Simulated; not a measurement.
**CO on the 1x1 (0001) surface of hcp Ti, one in a 1x1 cell, started at the site 'hollow Ti-Ti-Ti over Ti at depth 2.2 Å'**

Level of theory: PBE (plane waves to 420 eV, PAW).

Slab: 4 Ti atoms (6 atoms with the CO), 6.8 Å thick at the start under the adsorbate (thin: gaps and levels are the slab's own); k 12x12x1, smearing 0.1 eV, dipole-corrected; 2 atoms held, the rest relaxed; held to the start's symmetry, so lower structures may exist; no spin, no spin-orbit, no U, no dispersion correction. At the end it is bonded to 3 Ti. In PBE this state lies 0.04 eV over the lowest of the starts that converged ('hollow Ti-Ti-Ti').

The adsorption energy against CO(g) is -1.37 eV and the work function of the top face is 6.21 eV. The change of the work function comes out as 1.82 eV. The change of the step from the bottom to the top vacuum level, against the clean slab comes out as 1.83 eV. The energy released by relaxation is 1.03 eV. The height of the binding atom over the mean of the host atoms within 0.3 Å of the top one is 155.7 pm. The shortest distances from the binding atom to the Ti layers, from the top one down, are 2.30 Å (to three Ti), 3.82 Å and 6.46 Å, and the largest move of a host atom is 0.07 Å. The cost comes out as around 70 core-seconds (rough).

A negative adsorption energy means that the adsorbate is more stable on the surface than in its reference.
